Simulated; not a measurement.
Where the default PAW files enter, the runs use the earlier of the program's two default sets.

Crystal: Mg$_{2}$H$_{6}$Os (Fm-3m, not sure to be the ambient phase, 9 atoms a cell, 8.1 Å³ an atom); both levels run on this one cell.

Complex bands along the normal of (111) by the program (plane waves, PAW, no spin-orbit coupling). r2SCAN gives a gap of 3.83 eV and a slowest mid-gap decay of 0.405 1/Å.

Problem. What does PBE give on the same cell, and what does that do to the current through 2 nm?

Solution. Gap 3.38 eV, κ = 0.395 1/Å. The mid-gap transmission through 2 nm changes by exp(2 × 20 × (0.405 − 0.395)) = a factor of 1.5 against r2SCAN.

The program is a code for electronic structure.
